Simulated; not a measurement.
Starting structure for the (111)A surface of zinc-blende BP, B-terminated, 2x2 with 3 OH on 4 top atoms (bottom of the slab: 3 H on 4 bottom sites).

```yaml
crystal:
  lattice:
    - [6.43241, 0.00000, 0.00000]
    - [-3.21621, 5.57063, 0.00000]
    - [0.00000, 0.00000, 31.00000]
  atoms:
    - { symbol: P, position: [0.00000, 0.00000, 0.30967] }
    - { symbol: P, position: [0.50000, 0.00000, 0.30967] }
    - { symbol: P, position: [0.00000, 0.50000, 0.30967] }
    - { symbol: P, position: [0.50000, 0.50000, 0.30967] }
    - { symbol: B, position: [0.33333, 0.16667, 0.33085] }
    - { symbol: B, position: [0.83333, 0.16667, 0.33085] }
    - { symbol: B, position: [0.33333, 0.66667, 0.33085] }
    - { symbol: B, position: [0.83333, 0.66667, 0.33085] }
    - { symbol: P, position: [0.33333, 0.16667, 0.39438] }
    - { symbol: P, position: [0.83333, 0.16667, 0.39438] }
    - { symbol: P, position: [0.33333, 0.66667, 0.39438] }
    - { symbol: P, position: [0.83333, 0.66667, 0.39438] }
    - { symbol: B, position: [0.16667, 0.33333, 0.41556] }
    - { symbol: B, position: [0.66667, 0.33333, 0.41556] }
    - { symbol: B, position: [0.16667, 0.83333, 0.41556] }
    - { symbol: B, position: [0.66667, 0.83333, 0.41556] }
    - { symbol: P, position: [0.16667, 0.33333, 0.47909] }
    - { symbol: P, position: [0.66667, 0.33333, 0.47909] }
    - { symbol: P, position: [0.16667, 0.83333, 0.47909] }
    - { symbol: P, position: [0.66667, 0.83333, 0.47909] }
    - { symbol: B, position: [0.00000, 0.00000, 0.50027] }
    - { symbol: B, position: [0.50000, 0.00000, 0.50027] }
    - { symbol: B, position: [0.00000, 0.50000, 0.50027] }
    - { symbol: B, position: [0.50000, 0.50000, 0.50027] }
    - { symbol: P, position: [0.00000, 0.00000, 0.56380] }
    - { symbol: P, position: [0.50000, 0.00000, 0.56380] }
    - { symbol: P, position: [0.00000, 0.50000, 0.56380] }
    - { symbol: P, position: [0.50000, 0.50000, 0.56380] }
    - { symbol: B, position: [0.33333, 0.16667, 0.58498] }
    - { symbol: B, position: [0.83333, 0.16667, 0.58498] }
    - { symbol: B, position: [0.33333, 0.66667, 0.58498] }
    - { symbol: B, position: [0.83333, 0.66667, 0.58498] }
    - { symbol: P, position: [0.33333, 0.16667, 0.64851] }
    - { symbol: P, position: [0.83333, 0.16667, 0.64851] }
    - { symbol: P, position: [0.33333, 0.66667, 0.64851] }
    - { symbol: P, position: [0.83333, 0.66667, 0.64851] }
    - { symbol: B, position: [0.16667, 0.33333, 0.66969] }
    - { symbol: B, position: [0.66667, 0.33333, 0.66969] }
    - { symbol: B, position: [0.16667, 0.83333, 0.66969] }
    - { symbol: B, position: [0.66667, 0.83333, 0.66969] }
    - { symbol: H, position: [0.00000, 0.00000, 0.26322] }
    - { symbol: H, position: [0.50000, 0.00000, 0.26322] }
    - { symbol: H, position: [0.00000, 0.50000, 0.26322] }
    - { symbol: O, position: [0.16667, 0.33333, 0.71807] }
    - { symbol: H, position: [0.28793, 0.33333, 0.73678] }
    - { symbol: O, position: [0.66667, 0.33333, 0.71807] }
    - { symbol: H, position: [0.78793, 0.33333, 0.73678] }
    - { symbol: O, position: [0.16667, 0.83333, 0.71807] }
    - { symbol: H, position: [0.28793, 0.83333, 0.73678] }
```

Calculation: PBE (plane waves to 420 eV, PAW).

Set-up: 49 atoms, 14.7 Å thick at the start with caps and adatoms; mesh 4x4x1; 0.025 eV smearing; dipole correction on; 8 atoms held, the rest relaxed; no symmetry held; no spin, no spin-orbit, no U. Held atoms (counted from 1): 9, 10, 11, 12, 13, 14, 15, 16.

Problem. Which atoms move most when this structure relaxes, how far, and what energy is gained?

Solution. the energy falls by 1.63 eV. It is one candidate, not shown to be the stable structure of the face. Moves over a fifth of the largest (Å, atoms counted from 1):

```csv
atom,Δx,Δy,Δz
H49,-0.28,0.63,-0.14
B40,-0.02,-0.01,-0.41
H47,-0.19,0.35,-0.10
O46,-0.17,-0.09,0.04
H45,0.02,0.12,-0.14
P4,0.00,0.00,-0.16
```

Path of the relaxation:

| step | E − E_final (eV) |
|---|---|
| 1 | 1.626 |
| 3 | 0.098 |
| 4 | 0.058 |
| 6 | 0.013 |
| 8 | 0.003 |
| 11 | 0.001 |
| 13 | 0.000 |
| 15 | 0.000 |
